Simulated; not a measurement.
# Response to strain in MgSe

Consider MgSe in the rock salt structure (space group Fm-3m, No. 225; a = 5.4722 Å).

Strains are applied to the cell and any free atomic positions relax.

All numbers come from r2SCAN, without spin-orbit coupling.

Notes on the quantities. energy relative to the base: free energy F.

| isotropic strain (%) | energy relative to the base (meV/atom) |
|---|---|
| -5.01 | 111.9 |
| 0 | 0.0 |
| 1.8 | 11.7 |
| 1.87 | 12.6 |
| 2.47 | ? |
| 5.07 | 84.2 |

Question: Fit ΔE = Aε² + Bε³ (ε in %) to the rows shown and predict the withheld row.

Answer: Least squares on the printed values gives A = 3.87 and B = -0.12 meV/atom (largest residual 0.2 meV/atom); this predicts 21.8 meV/atom, and the run gives 21.6 meV/atom, 0.2 lower.

No phonon test of stability was made.
